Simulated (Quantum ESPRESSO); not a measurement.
**A series of runs on LiHS (P1, 12 atoms in the cell)**

```xyz
12
Lattice="6.1493 0.0000 0.0000 0.0000 3.9379 0.0000 0.0000 0.0000 7.8337" Properties=species:S:1:pos:R:3 pbc="T T T"
H     -0.0152     3.8615     3.4079
H      0.0058     0.0856     7.3460
H      3.0594     0.4759     7.7967
H      3.0993     3.4743     3.9075
S      3.0843     1.8375     7.8367
S      3.1071     2.0986     3.9044
S     -0.0457     3.9177     2.0609
S      0.0013     0.0126     5.9769
Li     1.5283     2.0022     5.8562
Li     4.6295     1.9620     1.9327
Li     4.5969     1.9442     5.8598
Li     1.5462     1.9554     1.9676
```

Base run A: Quantum ESPRESSO 7.5 with LDA (PZ), GBRV 1.5 ultrasoft (LDA) pseudopotentials, self-consistent single point.

Its settings: ecutwfc = 40 Ry; ecutrho = 200 Ry; occupations = smearing; smearing = fermi-dirac; degauss = 0.0036749 Ry; potentials = {H: h_lda_v1.4.uspp.F.UPF, S: s_lda_v1.4.uspp.F.UPF, Li: li_lda_v1.4.uspp.F.UPF}; K_POINTS = automatic 3 5 2 0 0 0; conv_thr = 1e-09 Ry.

The starting cell comes from a database of published, mostly measured structures (it also holds non-ambient and calculated ones), without a prior relaxation at this level. Its atoms were displaced at random from the sites of space group no. 26.

Run A gave: pressure (GPa) -2.11; largest force (eV/Å) 0.438; gap on the mesh (eV) 3.135.

Runs:
- B: ecutwfc: 40 Ry → 55 Ry; ecutrho: 200 Ry → 440 Ry; pseudopotentials: {H: h_lda_v1.4.uspp.F.UPF, S: s_lda_v1.4.uspp.F.UPF, Li: li_lda_v1.4.uspp.F.UPF} → {H: H.pbe-rrkjus_psl.1.0.0.UPF, S: s_pbe_v1.4.uspp.F.UPF, Li: li_pbe_v1.4.uspp.F.UPF}; input_dft: default → pbesol [PBEsol]
- C: ecutwfc: 40 Ry → 55 Ry; ecutrho: 200 Ry → 440 Ry; pseudopotentials: {H: h_lda_v1.4.uspp.F.UPF, S: s_lda_v1.4.uspp.F.UPF, Li: li_lda_v1.4.uspp.F.UPF} → {H: H.pbe-rrkjus_psl.1.0.0.UPF, S: s_pbe_v1.4.uspp.F.UPF, Li: li_pbe_v1.4.uspp.F.UPF}; input_dft: default → blyp [BLYP]
- D: ecutwfc: 40 Ry → 55 Ry; ecutrho: 200 Ry → 440 Ry; pseudopotentials: {H: h_lda_v1.4.uspp.F.UPF, S: s_lda_v1.4.uspp.F.UPF, Li: li_lda_v1.4.uspp.F.UPF} → {H: H.pbe-rrkjus_psl.1.0.0.UPF, S: s_pbe_v1.4.uspp.F.UPF, Li: li_pbe_v1.4.uspp.F.UPF}; input_dft: default → wc [Wu-Cohen GGA]
- E: ecutwfc: 40 Ry → 55 Ry; ecutrho: 200 Ry → 440 Ry; pseudopotentials: {H: h_lda_v1.4.uspp.F.UPF, S: s_lda_v1.4.uspp.F.UPF, Li: li_lda_v1.4.uspp.F.UPF} → {H: H.pbe-rrkjus_psl.1.0.0.UPF, S: s_pbe_v1.4.uspp.F.UPF, Li: li_pbe_v1.4.uspp.F.UPF}; input_dft: default → vdw-df2 [vdW-DF2]
- F: ecutwfc: 40 Ry → 55 Ry; ecutrho: 200 Ry → 440 Ry; pseudopotentials: {H: h_lda_v1.4.uspp.F.UPF, S: s_lda_v1.4.uspp.F.UPF, Li: li_lda_v1.4.uspp.F.UPF} → {H: H.pbe-rrkjus_psl.1.0.0.UPF, S: s_pbe_v1.4.uspp.F.UPF, Li: li_pbe_v1.4.uspp.F.UPF}; input_dft: default → vdw-df-cx [vdW-DF-cx]
- G: ecutwfc: 40 Ry → 55 Ry; ecutrho: 200 Ry → 440 Ry; pseudopotentials: {H: h_lda_v1.4.uspp.F.UPF, S: s_lda_v1.4.uspp.F.UPF, Li: li_lda_v1.4.uspp.F.UPF} → {H: H.pbe-rrkjus_psl.1.0.0.UPF, S: s_pbe_v1.4.uspp.F.UPF, Li: li_pbe_v1.4.uspp.F.UPF}; input_dft: default → rvv10 [rVV10]

Problem. What does run E change against A?

Solution. The pressure goes from -2.11 to 0.46 GPa, the largest force goes from 0.438 to 0.570 eV/Å and the gap on the mesh goes from 3.135 to 3.352 eV.

Problem. What does run B change against A?

Solution. The pressure goes from -2.11 to -0.89 GPa, the largest force goes from 0.438 to 0.350 eV/Å and the gap on the mesh goes from 3.135 to 3.255 eV.

| run | pressure (GPa) | largest force (eV/Å) | gap on the mesh (eV) |
|---|---|---|---|
| A | -2.11 | 0.438 | 3.135 |
| B | -0.89 | 0.350 | 3.255 |
| C | 0.93 | 0.566 | 3.443 |
| D | -0.83 | 0.395 | 3.259 |
| E | 0.46 | 0.570 | 3.352 |
| F | -0.23 | 0.395 | 3.382 |
| G | -0.65 | 0.441 | 3.216 |

Left out of this page: 3 runs of the series held back from this collection.
